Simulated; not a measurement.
ZrC: response to strain

Consider ZrC in the rock salt structure (space group Fm-3m, No. 225; a = 4.709 Å; relaxed with 0.1 eV smearing). Axes: x, y, z lie along the cube axes.

Strains are applied to the cell and any free atomic positions relax; under biaxial strain the out-of-plane vector relaxes too.

Computed with DFT with PBE, PAW potentials and a 420 eV plane-wave cutoff, no SOC.

Candidates:
(a) biaxial strain +2.50 %, plane normal [111], relaxed out of plane
(b) biaxial strain −2.08 %, plane normal [111], relaxed out of plane
(c) biaxial strain +0.83 %, plane normal [111], relaxed out of plane
(d) biaxial strain +1.25 %, plane normal [111], relaxed out of plane

Notes on the quantities. energy relative to the base: free energy F.

Task: Order them by energy relative to the base, highest first.

Result: (a) biaxial strain +2.50 %, plane normal [111], relaxed out of plane (+23 meV/atom), (b) biaxial strain −2.08 %, plane normal [111], relaxed out of plane (+18 meV/atom), (d) biaxial strain +1.25 %, plane normal [111], relaxed out of plane (+5.9 meV/atom), (c) biaxial strain +0.83 %, plane normal [111], relaxed out of plane (+2.6 meV/atom)

Whether these cells are dynamically stable was not tested. The final runs are not spin-polarised.
